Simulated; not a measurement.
Unnamed-code run on ZrSiO4 (I4_1/amd, 12 atoms in the cell): self-consistent single point.

Method of the run: PBE0, PAW files made with PBE (plane waves; the unnamed code).

```xyz
12
Lattice="-3.2973 3.2973 2.9863 3.2973 -3.2973 2.9863 3.2973 3.2973 -2.9863" Properties=species:S:1:pos:R:3 pbc="T T T"
Zr     0.0000     0.0000     0.0000
Zr     0.0000     3.2973     1.4931
Si     0.0000     0.0000     2.9863
Si     3.2973     0.0000     1.4931
O      3.2973     2.0838    -1.0709
O      4.5109     0.0000     0.4223
O      0.0000     1.2136     1.9154
O      2.0838     0.0000     0.4223
O      3.2973     1.2136     2.5640
O      1.2136     0.0000     4.0572
O      3.2973    -1.2136     2.5640
O      2.0838     3.2973     1.0709
```

Reference input (self-consistent single point, DFT, HSE06, plane waves, PAW files made with PBE): basis.ecutwfc = 420 eV; kpoints.mp_grid.grid = 3 3 3; kpoints.mp_grid.shift = 0.5 0.5 0.5; hamiltonian.xc = hse06; hamiltonian.pseudopotentials = {kind: paw} (the program's default PAW files); scf.occupations.method = gaussian; scf.occupations.width = 0.05 eV. This run's input differs from it in these lines:

Unnamed-code input:
```diff
@@ -25,3 +25,3 @@
 hamiltonian:
-  xc: hse06
+  xc: pbe0
   pseudopotentials:
```

The program printed (abridged):

```
   [... inner SCF lines left out ...]
SCF 1 stopped early in 5 iterations: F = -14196.428905 eV  dr2 = 1.10e-3
Functional: x = 0.75 pbe(κ = 0.804, μ = 0.2195149727645171) + 0.25 exact, c = pbe(β = 0.06672455060314922)
Exchange kernel: α = 0.2500, full range, Wigner–Seitz truncation, v(0) = 8001.5006 eV·Å³, q-mesh 3×3×3, nearest image of the exchange supercell L = 16.61 Å, …
SCF 2 stopped early in 6 iterations: F = -14202.121718 eV  dr2 = 1.04e-5
hybrid outer 1: dexx = +5.216e-2 eV, tail = 8.37e-5 eV
Exchange kernel: α = 0.2500, full range, Wigner–Seitz truncation, v(0) = 8001.5006 eV·Å³, q-mesh 3×3×3, nearest image of the exchange supercell L = 16.61 Å, …
SCF 3 converged in 5 iterations: F = -14202.121850 eV  dr2 = 7.43e-9
hybrid outer 2: dexx = +1.353e-6 eV, tail = 3.49e-8 eV, Δε = 2.26e-3 eV (about 5.53e-5 eV left of the loop's levels), ΔF = 4.96e-3 eV/Å (tail 4.32e-4)
hybrid SCF converged: 2 outer / 11 inner (+5 warm-up), last move |dexx| = 1.35e-6 eV, tail = 3.49e-8 eV
Stability not checked (fock_operator)
Free energy (F): -14202.121850 eV
Frozen-core exchange: fock
Internal energy: -14202.121850 eV  (E = F + TS)
E sigma→0 (E₀):  -14202.121850 eV
Fermi energy:    10.157990 eV
--- Forces (eV/Å), atoms counted from 1 ---
  atom   1  Zr    -0.00000000     0.00000000     0.00000000
  atom   2  Zr    -0.00000000     0.00000000     0.00000000
  atom   3  Si     0.00000000    -0.00000000     0.00000000
  atom   4  Si    -0.00000000     0.00000000     0.00000000
   [... lines left out ...]
  atom  12  O     -0.05819224    -0.00000000     0.07512572
--- Stress (GPa, compression-positive) ---
        1.484094       0.000000      -0.000000
        0.000000       1.484094      -0.000000
        0.000000      -0.000000       0.843574
  P = ⅓ Tr σ = 1.2706 GPa (12.706 kbar)
  The stress holds the Pulay correction. Without it, at fixed plane waves, as pw.x and ABINIT print it: P = 1.0184 GPa
```

The run converged, with 16 iterations in all over 3 SCF loops. Against the reference run the pressure moves little (1.34 to 1.27 GPa), the largest force goes from 0.107 to 0.095 eV/Å and the gap on the mesh goes from 6.625 to 7.403 eV.

The starting cell comes from a database of computed structures (which also holds hypothetical and non-ambient phases and stackings), without a prior relaxation at this level. Its lattice was rescaled by a random factor within 2.5 % of one. The unnamed code's pressure includes its estimate of the finite-basis (Pulay) stress. The shifted mesh does not hold Γ, so a gap read on it misses any band edge there.

Cost on one core of a shared machine: roughly 60 s.
